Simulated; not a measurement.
## PtS2: isotropic strain +2.00 %

Take PtS₂ in the CdI2 type structure (space group P-3m1, No. 164; a = 3.560 Å, c = 4.382 Å; layered; relaxed with 0.1 eV smearing) as the base.

Modification: an isotropic linear strain of +2.00 %, atoms relaxed at fixed cell.

Computed with PBEsol-D3(BJ)/PAW, no spin-orbit coupling. Γ-centred 19×19×13 mesh, Fermi–Dirac width 0.1 eV.

The volume per atom goes up by 0.98 Å³, from 16.03 Å³ to 17.01 Å³ and the space group stays P-3m1 (No. 164). The shortest interatomic distance grows by 0.0223 Å to 2.397 Å and the energy grows by 18 meV/atom. The band gap stays zero.

Final structure:

```
CELL_PARAMETERS angstrom
      3.63072     0.00000     0.00000
     -1.81536     3.14429     0.00000
      0.00000     0.00000     4.47012
ATOMIC_POSITIONS crystal
  Pt 0.00000 0.00000 0.00000
  S  0.33333 0.66667 0.25991
  S  0.66667 0.33333 0.74009
```

With Pt present, leaving out spin-orbit coupling can change the band edges. Whether these cells are dynamically stable was not tested. The final runs are not spin-polarised. Real bulk PtS2 is a semiconductor with wider-spaced layers. This level of theory pulls the layers too close together (the base's relaxation started from c = 5.04 Å), and the zero gap is that of the contracted cell.
